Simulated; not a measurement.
## Effect of isotropic strain −5.92 % on B

Consider B in a hypothetical structure without icosahedra (space group Cmce, No. 64; a = 2.925 Å, b = 5.306 Å, c = 3.249 Å).

One thing is altered: the cell is scaled by 0.9408 in all directions, atoms relaxed at fixed cell.

Level of theory: Kohn–Sham DFT with the PBEsol functional, run with PAW and 420 eV plane waves, without spin-orbit coupling. Settings: 13×13×10 k-points, 0.05 eV Fermi–Dirac smearing.

```tsv
quantity	base	changed	shift
volume per atom	6.30 Å³	5.25 Å³	-1.05 Å³
space group	Cmce (No. 64)	Cmce (No. 64)	–
shortest interatomic distance	1.758 Å	1.660 Å	-0.098 Å
energy relative to the base (free energy F)	0 meV/atom	+195 meV/atom	+195 meV/atom
pressure	0.0 GPa	68.1 GPa	+68.1 GPa
band gap	zero	zero	–
largest internal atomic displacement	–	0.007 Å	–
```

Final structure:

```
B
1.0
    1.37609    -2.49610     0.00000
    1.37609     2.49610     0.00000
    0.00000     0.00000     3.05661
B
4
Direct
  0.34281   0.65719   0.58824
  0.65719   0.34281   0.41176
  0.84281   0.15719   0.91176
  0.15719   0.84281   0.08824
```

No symmetry-breaking start was tried, so stability is untested. Real boron at ambient pressure is built of B₁₂ icosahedra, so the base is not its ambient phase.
